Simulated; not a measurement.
# What biaxial strain +1.00 %, plane normal [001], relaxed out of plane does to ZnSe

Consider ZnSe in the zinc blende structure (space group F-43m, No. 216; a = 5.733 Å). Axes: x, y, z lie along the cube axes.

Perturbation: biaxial strain +1.00 %, plane normal [001], relaxed out of plane (Cartesian); in-plane vectors clamped, the third vector and the atoms free.

Method: PBE (PAW; 420 eV plane waves; spin-orbit coupling left out). Settings: 10×10×10 k-points, 0.05 eV Fermi–Dirac smearing.

Volume per atom: 23.75 Å³ (base 23.55 Å³)
Space group: I-4m2 (No. 119) (base F-43m (No. 216))
Energy relative to the base (free energy F): +1.1 meV/atom
Pressure (mean of the normal stresses, compression positive): -0.48 GPa (base 0.00 GPa)
Band gap: 1.07 eV (base 1.15 eV)
Gap character: direct at Γ (base direct at Γ)
Electron mass: 0.088 mₑ (at Γ) (base 0.090 mₑ (at Γ))
Hole mass: 0.090 mₑ out of plane, 0.63 mₑ in plane (at Γ)
Valence-band top at Γ (three highest levels, from the VBM): 0.00, -0.07, -0.07 eV (base 0.00, 0.00, 0.00 eV)
Valley order (the lowest conduction-band minima on the path, energy above the VBM, named in the base's zone): Γ 1.07 eV; L along [1-1-1] 2.42 eV (base Γ 1.15 eV; L along ⟨111⟩ 2.49 eV)
Out-of-plane strain: -1.15 %
Ratio −ε⊥/ε∥: 1.15
Mean in-plane stress (compression positive): -0.7 GPa

Masses are band curvatures over ±0.01 Å⁻¹ around the edge. No phonon test of stability was made. Labels are those of the standard path for the cell's own space group.
